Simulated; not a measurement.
Step 2 of the relaxation of Ta on the Hf site in polar orthorhombic HfO2, charge −1: positions (Å) and forces (eV/Å). These are PBE, PAW (plane waves to 420 eV) values and carry that method's errors. 2×2×2 shifted k-points, spin-polarised from a moment of 2 μB. The relaxation began from the geometry relaxed at the charge before, with small random moves.

```
96
Lattice="10.5877 0.0000 0.0000 0.0000 10.1382 0.0000 0.0000 0.0000 10.2024" Properties=species:S:1:pos:R:3:forces:R:3 pbc="T T T"
Ta     0.2398     1.3612     1.2913   -0.0264    0.7840    0.4976
Hf     2.4631     1.3495     3.8582   -0.0700   -0.1366   -0.2074
Hf     2.8275     3.7152     1.3123   -0.1552   -0.1276    0.1302
Hf     5.1176     3.7153     3.8774    0.0161    0.0943   -0.1313
O      0.7122     0.3325     3.0737    0.0709   -0.0384    0.1595
O      1.2795     2.8082     0.0602    0.1531    0.0639    0.1419
O      1.4091     2.7335     2.6339    0.0962    0.3181   -0.1277
O      1.9547     0.3691     0.6153    0.3490   -0.3754   -0.3811
O      3.3557     4.7208     3.1467    0.0191    0.0736    0.1350
O      3.8885     2.3486     0.0439    0.0704   -0.0567   -0.0194
O      4.0741     2.3474     2.5865   -0.0241    0.0052    0.1727
O      4.5726     4.7202     0.5907    0.2038    0.1551   -0.0331
Hf     0.1738     1.3509     6.4104    0.0363    0.0117    0.1288
Hf     2.4626     1.3534     9.0034   -0.2157   -0.1361    0.1023
Hf     2.8217     3.7042     6.4248   -0.0963    0.0668    0.2007
Hf     5.1453     3.7140     8.9663   -0.2515   -0.0615    0.1332
O      0.7179     0.3039     8.1848    0.1885    0.1514   -0.0747
O      1.2167     2.7302     5.1521    0.0363   -0.0395    0.1112
O      1.4242     2.7131     7.7043    0.0633   -0.0476   -0.0530
O      1.9216     0.3269     5.6577    0.0776    0.0396   -0.0472
O      3.3710     4.7253     8.2441    0.0053   -0.0066    0.0032
O      3.8621     2.3358     5.1514   -0.0226   -0.0151   -0.0473
O      4.0790     2.3410     7.7135    0.0678    0.0883   -0.2208
O      4.5811     4.7237     5.7013    0.0091   -0.0504   -0.0145
Hf     0.1842     6.4368     1.3341   -0.0853   -0.1521   -0.1220
Hf     2.4633     6.4074     3.8813    0.0467   -0.0451   -0.0141
Hf     2.8270     8.7699     1.3250   -0.2020    0.3416   -0.0444
Hf     5.1181     8.7855     3.8756   -0.0357   -0.1135   -0.0946
O      0.7047     5.4021     3.1459    0.0667    0.1229    0.0224
O      1.2119     7.8096     0.0394    0.2186   -0.0706    0.1644
O      1.4332     7.7855     2.6188    0.0325    0.0625   -0.1984
O      1.9418     5.4423     0.6048    0.0919   -0.0142    0.0696
O      3.3625     9.7960     3.1267    0.0483   -0.0448    0.1592
O      3.8806     7.4031     0.0473   -0.0341    0.0538   -0.0100
O      4.0844     7.4030     2.5954   -0.0220    0.0629    0.0430
O      4.5607     9.8099     0.5900    0.1970   -0.1372   -0.1033
Hf     0.1710     6.4054     6.4265    0.0300    0.0656    0.1110
Hf     2.4807     6.4107     8.9888   -0.0893   -0.0728   -0.1660
Hf     2.8124     8.7873     6.4251   -0.0358    0.0303    0.1219
Hf     5.1220     8.7948     8.9792   -0.0794    0.0558   -0.0440
O      0.7177     5.3921     8.2515    0.0982    0.1669   -0.0536
O      1.1957     7.7940     5.1516    0.1025   -0.0918    0.0697
O      1.4378     7.7756     7.7032    0.0758   -0.0176   -0.0236
O      1.9451     5.4123     5.7122   -0.0438    0.0080   -0.0822
O      3.3619     9.8088     8.2375    0.0342   -0.1570   -0.0966
O      3.8551     7.4085     5.1506   -0.0212    0.0508    0.0079
O      4.0820     7.4161     7.7030    0.0662    0.0470   -0.0267
O      4.5886     9.7831     5.7004   -0.0902    0.0058   -0.0580
Hf     5.4746     1.3556     1.3229   -0.2125   -0.0124   -0.1400
Hf     7.7535     1.3485     3.8808    0.1428    0.0917   -0.1773
Hf     8.1580     3.6782     1.3244   -0.0651    0.1448   -0.0143
Hf    10.4098     3.6936     3.8513    0.0217   -0.1177   -0.0993
O      5.9878     0.3383     3.1456    0.0926    0.1188   -0.0499
O      6.5209     2.7252     0.0529    0.1222    0.0820   -0.1433
O      6.7148     2.7335     2.5926    0.0234   -0.0923    0.1318
O      7.2162     0.3491     0.5816    0.0724   -0.1670    0.1423
O      8.6608     4.7240     3.1339   -0.0289   -0.0005    0.0229
O      9.1810     2.3108     0.0464   -0.0655    0.1967   -0.0648
O      9.3640     2.3112     2.5954   -0.3393   -0.0894    0.1125
O      9.8801     4.7439     0.5822   -0.0639   -0.0035    0.0399
Hf     5.4589     1.3499     6.4232    0.0780   -0.1023    0.1359
Hf     7.7862     1.3413     8.9778   -0.0874    0.1540   -0.1070
Hf     8.1242     3.7191     6.4302    0.0106    0.0360   -0.0660
Hf    10.4169     3.7135     8.9932    0.0581   -0.2476   -0.0461
O      6.0069     0.3437     8.2412   -0.0084   -0.0311    0.0236
O      6.5042     2.7210     5.1556   -0.0555    0.0105   -0.1055
O      6.7235     2.7192     7.6870    0.0804    0.0304    0.2000
O      7.2225     0.3355     5.6943   -0.0362   -0.0366    0.0619
O      8.6677     4.7356     8.2373   -0.1568   -0.0210    0.0345
O      9.1406     2.3358     5.1425    0.1231    0.1305    0.1074
O      9.3796     2.3401     7.6876   -0.0632    0.0749    0.1000
O      9.8791     4.7172     5.7022   -0.0005   -0.0764   -0.1160
Hf     5.4854     6.4110     1.3183   -0.0649   -0.0278    0.1040
Hf     7.7795     6.4165     3.8709   -0.1250   -0.0310   -0.0728
Hf     8.1393     8.8080     1.3324    0.1076    0.2170   -0.0539
Hf    10.4144     8.8151     3.8666   -0.0318   -0.0952    0.0219
O      6.0009     5.4114     3.1576    0.0352    0.0260   -0.0360
O      6.5069     7.7947     0.0473    0.0939   -0.0243    0.0050
O      6.7332     7.7905     2.5933   -0.0695   -0.0488    0.0639
O      7.2407     5.4034     0.6043   -0.0306   -0.0347   -0.0264
O      8.6199     9.7790     3.1822    0.1207   -0.1316   -0.0788
O      9.1683     7.4379     0.0662   -0.0700   -0.0742   -0.1279
O      9.3699     7.4080     2.5964    0.0558    0.1465    0.2523
O      9.8967     9.8422     0.6272   -0.4281   -0.8495   -0.4616
Hf     5.4714     6.4190     6.4299   -0.0040   -0.0161   -0.0198
Hf     7.7815     6.4224     9.0005    0.0676    0.0145   -0.1113
Hf     8.1193     8.7774     6.4202   -0.0376    0.0976    0.0504
Hf    10.4353     8.8044     8.9695   -0.2896    0.0508    0.3644
O      6.0176     5.4167     8.2442    0.0122   -0.0582    0.0547
O      6.5062     7.7851     5.1499    0.0202    0.0290    0.0024
O      6.7351     7.7861     7.7039    0.0301    0.0363   -0.0153
O      7.2274     5.4059     5.6899    0.0213   -0.0295    0.0276
O      8.6511     9.8092     8.2292    0.0902   -0.2184   -0.0050
O      9.1551     7.3991     5.1591   -0.0292    0.0192   -0.0381
O      9.3826     7.4061     7.7122   -0.0327    0.1069    0.0205
O      9.8726     9.7959     5.6925   -0.0553   -0.0946   -0.0927
```

The cell's energy here lies 0.18 eV above the relaxed end, reached after 7 steps.
